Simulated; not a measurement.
## Report on pnictides as interconnect metals

Electron-phonon Boltzmann transport at 300 K by PBEsol, DFPT electron-phonon coupling, linearised Boltzmann equation (plane waves, PAW, scalar-relativistic); copper at the same level is the yardstick. All are cubic, so ρ₀ is the same in every direction.

```json
[
 {"Metal": "Ir₂P (Fm-3m)", "ρ₀ (μΩ·cm)": "4.36", "ℓ (nm)": "21.8", "remarks": "-"},
 {"Metal": "NbP (Pm-3m)", "ρ₀ (μΩ·cm)": "20.4", "ℓ (nm)": "6.13", "remarks": "-"},
 {"Metal": "AuSb₂ (Pa-3)", "ρ₀ (μΩ·cm)": "21.6", "ℓ (nm)": "8.50", "remarks": "eigensolver warning"},
 {"Metal": "NbAs (Pm-3m)", "ρ₀ (μΩ·cm)": "23.0", "ℓ (nm)": "6.17", "remarks": "-"},
 {"Metal": "Au2Bi (Fd-3m)", "ρ₀ (μΩ·cm)": "32.1", "ℓ (nm)": "8.08", "remarks": "-"},
 {"Metal": "Cu (Fm-3m)", "ρ₀ (μΩ·cm)": "1.66", "ℓ (nm)": "40.5", "remarks": "-"}
]
```

Third figures are kept for the arithmetic; halving the electron mesh moves ρ₀ by up to 6 % at 300 K and ℓ by up to 7 % (the most at any temperature). Wires: ρ(d) = ρ₀ + ρ₀ℓ [3(1 − p)/(4d) + 3R/(2D(1 − R))], with p = 0, R = 0.5, D = d, so that ρ = ρ₀(1 + 2.25 ℓ/d).

Work out ρ₀ℓ and the resistivity at d = 12 nm, and order the metals.


| Metal | ρ₀ℓ (10⁻¹⁶ Ω·m²) | ρ at 12 nm (μΩ·cm) | over bulk | over Cu wire |
|---|---|---|---|---|
| Cu (Fm-3m) | 6.72 | 14.3 | 8.6 | 1.00 |
| Ir2P (Fm-3m) | 9.5 | 22 | 5.1 | 1.55 |
| NbP (Pm-3m) | 12.5 | 44 | 2.1 | 3.1 |
| NbAs (Pm-3m) | 14.2 | 50 | 2.2 | 3.5 |
| AuSb2 (Pa-3) | 18.4 | 56 | 2.6 | 3.9 |
| Au$_{2}$Bi (Fd-3m) | 26 | 81 | 2.5 | 5.7 |

The mesh changes leave each wire value uncertain by up to 8 %, so closer neighbours may swap. For Cu (Fm-3m), d lies under 0.3 ℓ, where the formula is only a guide.

By these numbers, which of them overtake unlined copper as the wire narrows, and where?

Never lower, with neither ρ₀ nor ρ₀ℓ under copper's: Ir2P (Fm-3m), NbP (Pm-3m), AuSb₂ (Pa-3), NbAs (Pm-3m), Au2Bi (Fd-3m).

What does the set show about ρ₀, ℓ and their product?

Among the 5 candidates, copper apart, ρ₀ spans a factor of 7.4 and ρ₀ℓ a factor of 2.7; the rank correlation of ρ₀ with ℓ is -0.30. The product is clearly steadier than ρ₀ here, though far from constant. The lowest product among them is that of Ir₂P (Fm-3m), 1.41 times copper's.

The formula is the first-order form of the Fuchs-Sondheimer and Mayadas-Shatzkes models for a square wire of an isotropic metal and fails where d lies far under ℓ. Neither p nor R nor D comes from the calculation. ℓ is weighted by the current that each state carries; one path shared by all states gives a smaller ρ₀ℓ, by an amount that differs from metal to metal. Only harmonic phonons scatter in ρ₀; disorder, surface states and the phase's stability aren't judged.

Formula and space group known from diffraction (Crystallography Open Database), not checked to be the room-temperature form: Au2Bi (Fd-3m), AuSb2 (Pa-3), Ir2P (Fm-3m). Hypothetical CsCl-type cells (the known compounds are tetragonal semimetals): NbAs (Pm-3m), NbP (Pm-3m). The missing spin-orbit coupling matters most for Au2Bi (Fd-3m), AuSb2 (Pa-3), Ir2P (Fm-3m).
